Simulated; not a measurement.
Start from GaP in the zinc blende structure (space group F-43m, No. 216; a = 5.5060 Å). Axes: x, y, z lie along the cube axes.

Calculations: Kohn–Sham DFT with the PBE functional, run with PAW and 420 eV plane waves, scalar-relativistic without spin-orbit coupling.

Base values:

The band gap comes out as 1.58 eV, the volume per atom is 20.86 Å³ and the smallest direct gap is 1.58 eV. The valence-band top at Γ is 0.00, 0.00, 0.00 eV. The gap character is direct at Γ.

The change: tensile biaxial strain of 2.50 % in the plane normal to [111], as in epitaxy on a mismatched substrate; the out-of-plane cell vector and the atoms relax.

### Question
What does the calculation give for the band gap, in-plane stress, volume per atom, smallest direct gap, valence-band top at Γ and gap character after the change?

### Answer
The band gap falls by 0.56 eV to 1.02 eV; the mean in-plane stress (compression positive) is -4.1 GPa; the volume per atom rises by 0.842 Å³ (20.86 Å³ → 21.71 Å³); the smallest direct gap drops by 0.48 eV, from 1.58 eV to 1.10 eV; the valence-band top at Γ (three highest levels, from the VBM) becomes 0.00, -0.20, -0.20 eV (base: 0.00, 0.00, 0.00 eV); the gap character changes from direct at Γ to indirect, Γ → T.

Whether these cells are dynamically stable was not tested. The real GaP has an indirect gap at ambient pressure; PBE orders its close-lying valleys differently. Labels are those of the standard path for the cell's own space group.
